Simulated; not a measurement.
Input:

```xyz
2
Lattice="0.0000 1.8173 1.7348 1.8173 0.0000 1.7348 1.8173 1.8173 0.0000" Properties=species:S:1:pos:R:3 pbc="T T T"
B      0.0000     0.0000     0.0000
N      0.9086     0.9086     0.8674
```

Computed with PBE, rigid bands (plane waves, PAW, scalar-relativistic). Condition of this run: uniaxial stress along [001] of 27 GPa (compression positive) (the target of the relaxation). Geometry: cell and atoms relaxed with PBEsol, then loaded as said.

### Question
Predict the electron conductivity mass (n e² τ/σ) at 300 K, by direction if it differs.

### Answer
0.31 (x), 0.31 (y), 0.83 (z) mₑ.

### Question
Predict the hole conductivity mass (n e² τ/σ) at 300 K, by direction if it differs.

### Answer
0.57 (x), 0.57 (y), 0.68 (z) mₑ.

### Question
And the band gap?

### Answer
3.68 eV at this level; semilocal functionals usually fall short of the measured gap.

Rigid bands, one relaxation time for all states, no polarons. Spin-orbit coupling is left out. Geometry: cell and atoms relaxed with PBEsol.
